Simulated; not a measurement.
```
CELL_PARAMETERS angstrom
      4.35563     0.00000     0.00000
      0.00000     4.35563     0.00000
      0.00000     0.00000    40.09522
ATOMIC_POSITIONS crystal
  Ga 0.00000 0.00000 0.00236
  Sb 0.50000 0.00000 0.04141
  Ga 0.50000 0.50000 0.08041
  Sb 0.00000 0.50000 0.11940
  Ga 0.00000 0.00000 0.15838
  Sb 0.50000 0.00000 0.19735
  Ga 0.50000 0.50000 0.23633
  Sb 0.00000 0.50000 0.27531
  Ga 0.00000 0.00000 0.31430
  Sb 0.50000 0.00000 0.35329
  Ga 0.50000 0.50000 0.39234
  Sb 0.00000 0.50000 0.43109
  In 0.00000 0.00000 0.47568
  Sb 0.50000 0.00000 0.51998
  In 0.50000 0.50000 0.56432
  Sb 0.00000 0.50000 0.60866
  In 0.00000 0.00000 0.65301
  Sb 0.50000 0.00000 0.69735
  In 0.50000 0.50000 0.74170
  Sb 0.00000 0.50000 0.78604
  In 0.00000 0.00000 0.83039
  Sb 0.50000 0.00000 0.87473
  In 0.50000 0.50000 0.91902
  Sb 0.00000 0.50000 0.96361
```

Method: PBE (plane waves to 420 eV, PAW). No spin–orbit coupling; with elements this heavy it can move edges by tenths of an eV. Its k-point mesh 7×7×1, Fermi–Dirac width 0.01 eV.

Q: This cell holds two materials in layers. Name them, and give its gap.

A: A (001) superlattice of 6 double layers of GaSb and 6 of InSb (both in the zinc blende type), in-plane lattice held about 0.9 % shorter than that of bulk GaSb; the cell holds Ga6Sb12In6.
| Quantity | Result |
|---|---|
| strain of bulk GaSb held on this lattice, in plane and along the normal | -0.89 %, then +0.67 % |
| strain of bulk InSb held on this lattice, in plane and along the normal | -7.18 %, then +7.13 % |
| PBE gap of the superlattice over the mesh and listed points off it | under 0.05 eV |
